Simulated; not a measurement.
Start from ZnS in the zinc blende structure (space group F-43m, No. 216).

```xyz
2
Lattice="0.0000 2.6783 2.6783 2.6783 0.0000 2.6783 2.6783 2.6783 0.0000" Properties=species:S:1:pos:R:3 pbc="T T T"
S      4.0175     4.0175     4.0175
Zn     0.0000     0.0000     0.0000
```

The other end (x = 1) is CdS in the zinc blende structure (space group F-43m, No. 216): 24.70 Å³/atom, gap 1.01 eV.

Method: PBEsol, PAW, 420 eV (no spin-orbit coupling).

For the base:

| Quantity | Value |
|---|---|
| Electron mass | 0.17 mₑ (at Γ) |

Perturbation: Cd replaces 66.7 % of the Zn, ordered in a cell of 6 atoms (starting symmetry I-4m2) and fully relaxed.

Starting cell:

```xyz
6
Lattice="0.0000 -2.8385 -2.8385 0.0000 -2.8385 2.8385 -8.5154 2.8385 0.0000" Properties=species:S:1:pos:R:3 pbc="T T T"
S     -4.2577    -1.4192     1.4192
S     -1.4192    -1.4192    -1.4192
S     -7.0961    -1.4192    -1.4192
Cd     0.0000     0.0000     0.0000
Zn    -5.6769     0.0000     0.0000
Cd    -2.8385    -2.8385     0.0000
```

Question: What does the calculation give for the mixing energy, mean first-shell distances and electron mass after the change?

Answer: The mixing energy amounts to +15 meV/atom; the mean first-shell distances comes out as Zn–S 2.349 Å (end compound 2.320 Å), Cd–S 2.510 Å (end compound 2.522 Å); the electron mass changes from 0.17 mₑ (at Γ) to 0.14 mₑ along c, 0.13 mₑ across (at Γ).

Each cell is one ordered arrangement of few atoms, which overstates ordering effects compared with a random alloy. Effective masses come from finite differences of ±0.01 Å⁻¹. Whether these cells are dynamically stable was not tested.
